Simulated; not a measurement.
Start from BaCu$_{2}$S$_{2}$ (space group I4/mmm, No. 139; a = 3.837 Å, c = 12.406 Å; a cell from a computed database, its experimental status unchecked).

Computed with PBEsol, no SOC.

Base values:

- Volume per atom = 18.26 Å³

The change: every Cu is replaced by Ga, then cell and atoms are relaxed.

Problem. Predict the new volume per atom.

Solution. The volume per atom rises by 4.86 Å³ to 23.12 Å³.

No phonon test of stability was made. As relaxed here, BaGa2S2 is a hypothetical phase, not in the database extracts checked. The final runs are not spin-polarised. BaGa2S2 kept the parent's I4/mmm symmetry on relaxing, and no lower-symmetry structure was tried. Its cell stretched strongly along c, to 15.64 Å, and the metal–sulfur distance grew from 2.36 Å (Cu–S) to 2.94 Å (Ga–S), so the parent's bonding is not retained and the volume rise is not just a matter of atomic size.
